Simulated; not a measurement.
## Pulling apart hcp Ti on a (0001) plane

A periodic column of 6 atoms of hcp Ti on a (0001) plane, 14.0 Å high with a cross-section of 7.48 Å², is opened rigidly by δ between two planes (Ti and Ti) that lie 2.33 Å apart in the crystal; no atom relaxes. E is the energy per area over the closed crystal. It reaches 4.04 J/m² at δ = 3.5 Å and 4.173 J/m² at 7 Å, which is taken as W, the work of separation into unrelaxed faces. Rose's binding relation, made for metals, has E = W·[1 - (1 + t)·exp(-t)] with t = δ/λ, so each row gives a t, and t should be a line through zero in δ. At large t a small error in W moves t much: 1 % in W is about 0.05 at t = 3. The numbers are results of PBE (plane waves to 420 eV, PAW), not measurements. All rows share a 16×16×3 k mesh and Fermi-Dirac smearing of 0.1 eV (energies taken to zero smearing), without spin polarisation or spin-orbit coupling.

| δ (Å) | t | E (J/m²) |
|---|---|---|
| 0.30 | 0.36 | 0.217 |
| 0.45 | 0.55 | 0.446 |
| 0.60 | 0.75 | 0.724 |
| 0.80 | 1.02 | 1.137 |
| 1.00 | 1.31 | 1.568 |
| 1.70 | ? | ? |

**Question.** Using a straight line, estimate the missing t at δ = 1.70 from the other rows, showing the fit.

**Answer.** With u = δ - 0.63, the rows have u = -0.33000, -0.18000, -0.03000, 0.17000, 0.37000. Means: u 0, t 0.798. About the means, the sum of products is 0.41780 and the sum of squares of u is 0.30800; the slope is their ratio. Least squares gives t = 0.798 + 1.356·u. Residuals (row less fit): 0.009, -0.004, -0.007, -0.009, 0.010; standard error 0.011 (degrees of freedom: 3). The slope gives λ = 0.74 Å, and the line's value at δ = 0 is -0.06, where the relation has zero. The relation's largest opening stress is W/(e·λ) = 4.173/(2.718 × 0.74) × 10 = 21 GPa; the steepest step between computed openings has 22 GPa. At the withheld row, u = 1.07000, so t = 0.798 + 1.356 × 1.07000 = 2.249. The calculation gives 2.38, 0.131 above the prediction (6.5 % of the range of t in the table). The row lies outside the fitted rows, so this is an extrapolation.

 Openings of 0.15, 1.3, 2.2 and 2.8 Å were run too and aren't shown. Only series are tabulated where E rises all the way to W of 0.6 J/m² or more and the shown t lie near a line through zero, so the table doesn't show how often the relation holds.

In energy, the predicted t means E = 4.173 × [1 - (1 + 2.25)·exp(-2.25)] = 2.74 J/m², against 2.86 J/m² from the run.

Each row is one calculation, so residuals can be the form's limits or numerical noise.
